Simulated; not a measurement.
# Short convergence ladders for the (001) slab of Sb (cut from a parent of space group no. 166; 6 atoms in the cell)

```
Sb
1.0
    4.33155     0.00000     0.00000
   -2.16578     3.75123     0.00000
    0.00000     0.00000    23.81241
Sb
6
Direct
  0.00000   0.00000   0.29396
  0.66667   0.33333   0.70604
  0.66667   0.33333   0.45252
  0.33333   0.66667   0.38894
  0.33333   0.66667   0.61106
  0.00000   0.00000   0.54749
```

Base method: PBEsol, PAW files made with PBE (plane waves).

Base settings: basis.ecutwfc = 420 eV; kpoints.mp_grid.grid = 8 8 1; hamiltonian.xc = pbesol; hamiltonian.pseudopotentials = {kind: paw} (the program's default PAW files); scf.occupations.method = fermi_dirac; scf.occupations.width = 0.1 eV.

The count of work is k-points × plane waves × bands × iterations; it is no time. 

**The vacuum**

The mesh stays at the base's, so the ladder's end is converged at best in this setting alone.

Only quantities that move along the ladder and can be compared are tabulated.

```csv
vacuum between outermost atoms (Å),free energy less the last step's (meV/atom),largest difference of a force vector from the last step's (eV/Å),count of work / last
3.0,-123.06,1.038,0.41
4.0,-31.26,0.255,0.39
5.0,-6.52,0.050,0.42
6.0,-1.41,0.006,0.46
7.0,-0.39,0.001,0.48
8.0,-0.11,0.000,0.51
10.0,-0.01,0.000,0.57
12.0,0.01,0.000,0.63
14.0,0.01,0.000,0.68
17.0,0.01,0.000,0.77
20.0,0.01,0.000,0.85
25.0,0.01,0.000,0.87
30.0,0.00,0.000,1.0
```

Smallest vacuum between outermost atoms (Å) that holds the free energy within 1 meV/atom of the last step, with all finer ones: 7.0; the step before is off by 1.4 meV/atom.

Smallest vacuum between outermost atoms (Å) that holds the forces within 0.02 eV/Å of the last step, with all finer ones: 6.0; the step before is off by 0.050 eV/Å.

**The plane-wave cutoff**

The mesh stays at the base's, so the ladder's end is converged at best in this setting alone.

Only quantities that move along the ladder and can be compared are tabulated.

```tsv
basis.ecutwfc	free energy less the last step's (meV/atom)	largest difference of a force vector from the last step's (eV/Å)	count of work / last
210 eV	2542.84	0.231	0.13
250 eV	417.41	0.153	0.14
295 eV	40.82	0.012	0.18
355 eV	1.93	0.001	0.28
420 eV	0.68	0.000	0.36
505 eV	0.20	0.000	0.46
630 eV	0.04	0.000	0.57
840 eV	0.00	0.000	1.0
```

Coarsest basis.ecutwfc that holds the free energy within 1 meV/atom of the last step, with all finer ones: 420 eV, at 0.36 of the last step's count of work; the step before is off by 1.9 meV/atom.

Coarsest basis.ecutwfc that holds the forces within 0.01 eV/Å of the last step, with all finer ones: 355 eV, at 0.28 of the last step's count of work; the step before is off by 0.012 eV/Å.

On the base run: the starting cell has typed, rounded lattice constants, without a prior relaxation at this level. The slab is cut from that crystal, and its faces are unrelaxed. The cut runs through the strongly bonded bilayers and leaves a single atomic layer on each face, whereas antimony naturally cleaves between bilayers. Its lattice was rescaled by up to half a per cent. In the base run, forces exceed 1 eV/Å.

Keys are those of the program.
